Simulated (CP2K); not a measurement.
Worked example: self-consistent single point of a (110) slab of InN (cut from a parent of space group no. 216; 8 atoms in the cell) in CP2K.

Method of the run: CP2K with LDA (Pade form), GPW, DZVP-MOLOPT-SR-GTH basis, GTH-PADE potentials (GTH_POTENTIALS).

The change in words: vacuum of 20 angstrom (first run: 14 Å); SURFACE_DIPOLE_CORRECTION: default → T. Reference geometry:
```
CELL_PARAMETERS angstrom
      4.95510     0.00000     0.00000
      0.00000     3.50379     0.00000
      0.00000     0.00000    19.25568
ATOMIC_POSITIONS crystal
  In 0.00000 0.75000 0.45451
  In 0.50000 0.25000 0.36353
  In 0.00000 0.75000 0.63647
  In 0.50000 0.25000 0.54549
  N  0.25000 0.75000 0.36353
  N  0.75000 0.25000 0.45451
  N  0.25000 0.75000 0.54549
  N  0.75000 0.25000 0.63647
```

Reference input (self-consistent single point, DFT LDA (Pade form), GPW, DZVP-MOLOPT-SR-GTH basis, GTH-PADE potentials (GTH_POTENTIALS)): CUTOFF = 500 Ry; REL_CUTOFF = 40 Ry; SMEAR/METHOD = FERMI_DIRAC; ELECTRONIC_TEMPERATURE = 232.09 K; KPOINTS/SCHEME = MONKHORST-PACK 2 3 1; GAMMA_CENTERED = T; XC_FUNCTIONAL = PADE; In/BASIS_SET = DZVP-MOLOPT-SR-GTH; In/POTENTIAL = GTH-PADE-q13; N/BASIS_SET = DZVP-MOLOPT-SR-GTH; N/POTENTIAL = GTH-PADE-q5; METHOD = GPW. This run's input differs from it in these lines:

```diff
@@ -11,2 +11,4 @@
     POTENTIAL_FILE_NAME GTH_POTENTIALS
+    SURFACE_DIPOLE_CORRECTION T
+    SURF_DIP_DIR Z
     &QS
@@ -63,3 +65,3 @@
     &CELL
-      ABC 4.95510000 3.50378500 19.25568400
+      ABC 4.95510000 3.50378500 25.25568500
       ALPHA_BETA_GAMMA 90.00000000 90.00000000 90.00000000
@@ -69,10 +71,10 @@
       SCALED
-      In       0.00000000     0.75000000     0.45451000
-      In       0.50000000     0.25000000     0.36352900
-      In       0.00000000     0.75000000     0.63647100
-      In       0.50000000     0.25000000     0.54549000
-      N        0.25000000     0.75000000     0.36352900
-      N        0.75000000     0.25000000     0.45451000
-      N        0.25000000     0.75000000     0.54549000
-      N        0.75000000     0.25000000     0.63647100
+      In       0.00000000     0.75000000     0.46531700
+      In       0.50000000     0.25000000     0.39595000
+      In       0.00000000     0.75000000     0.60405000
+      In       0.50000000     0.25000000     0.53468300
+      N        0.25000000     0.75000000     0.39595000
+      N        0.75000000     0.25000000     0.46531700
+      N        0.25000000     0.75000000     0.53468300
+      N        0.75000000     0.25000000     0.60405000
     &END COORD
```

Output (repeated stretches shortened):

```
 SCF WAVEFUNCTION OPTIMIZATION

  Step     Update method      Time    Convergence         Total energy    Change
     1 NoMix/Diag. 0.20E+00      -     2.01775345      -265.3965233123 -2.65E+02
     2 Broy./Diag. 0.20E+00      -     0.29570139      -260.3403102479  5.06E+00
     3 Broy./Diag. 0.20E+00      -     0.21894318      -264.0353862214 -3.70E+00
     4 Broy./Diag. 0.20E+00      -     0.02556635      -265.5327945285 -1.50E+00
     5 Broy./Diag. 0.20E+00      -     0.06298666      -265.0417483302  4.91E-01
     6 Broy./Diag. 0.20E+00      -     0.00792098      -265.0921936072 -5.04E-02
   [... 90 lines left out ...]
    97 Broy./Diag. 0.20E+00      -     0.00067682      -265.1528241041  7.38E-05
    98 Broy./Diag. 0.20E+00      -     0.00059742      -265.1529207378 -9.66E-05
    99 Broy./Diag. 0.20E+00      -     0.00046549      -265.1529761334 -5.54E-05
   100 Broy./Diag. 0.20E+00      -     0.00550920      -265.1530211817 -4.50E-05
  Leaving inner SCF loop after reaching   100 steps.

  Total dipole moment perpendicular to
  the slab [electrons-Angstroem]:               0.0082839068

  Overlap energy of the core charge distribution:               0.00000000420155
  Self energy of the core charge distribution:               -457.35407971146412
   [... lines left out ...]
  Fermi energy:                                                -0.06642078214979
  Total energy:                                              -265.15302118171616
   [... lines left out ...]
 *  /   \                                                                      *
 * [ABORT]                                                                     *
 *  \___/     SCF run NOT converged. To continue the calculation regardless,   *
 *    |             please set the keyword IGNORE_CONVERGENCE_FAILURE.         *
 *  O/|                                                                        *
 * /| |                                                                        *
 * / \                                                            qs_scf.F:702 *
 *******************************************************************************

 ===== Routine Calling Stack =====

            4 scf_env_do_scf
            3 qs_energies
            2 qs_forces
            1 CP2K
Abort(1) on node 0 (rank 0 in comm 0): application called MPI_Abort(MPI_COMM_WORLD, 1) - process 0
```

The run ended unconverged after 100 iterations. 

The starting cell has typed, rounded lattice constants, without a prior relaxation at this level. The slab is cut from that crystal, and its faces are unrelaxed. Its lattice was rescaled by up to half a per cent. Values carry the incompleteness of an atom-centred basis.

Cost on one core of a shared machine: roughly 2 min.
